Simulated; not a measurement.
**MoTe2 under a change: tensor shear ε_xz = +1.00 %**

The parent structure is MoTe₂ (space group P6_3/mmc, No. 194; a = 3.434 Å, c = 13.329 Å; layered, stacked along the Cartesian z axis). Axes: x lies along a and z along c of the hexagonal cell.

It is then changed as follows: tensor shear ε_xz = +1.00 % (engineering shear γ = 0.0200), atoms relaxed at fixed cell.

Level of theory: PBEsol-D3(BJ) (plane waves to 420 eV, PAW, no spin-orbit coupling). k-mesh 11×11×3 (Γ-centred); smearing 0.05 eV (Fermi–Dirac).

The volume per atom is still 22.69 Å³ and the space group goes from P6_3/mmc (No. 194) to C2/c (No. 15). The energy increases by 1.3 meV/atom and the pressure (mean of the normal stresses, compression positive) hardly moves (0.00 GPa against 0.05 GPa). The band gap goes up by 0.016 eV to 0.34 eV (an upper bound: an edge found on the path is not a true extremum; the changed cell) and the largest internal atomic displacement comes out as 0.030 Å. The stress (xx, yy, zz, yz, xz, xy; compression positive) amounts to (0.03, 0.04, 0.08, 0.00, -0.96, 0.00) GPa.

With Te present, leaving out spin-orbit coupling can change the band edges. The cells carry an imposed strain or load. No phonon test of stability was made.

The program is a first-principles code.
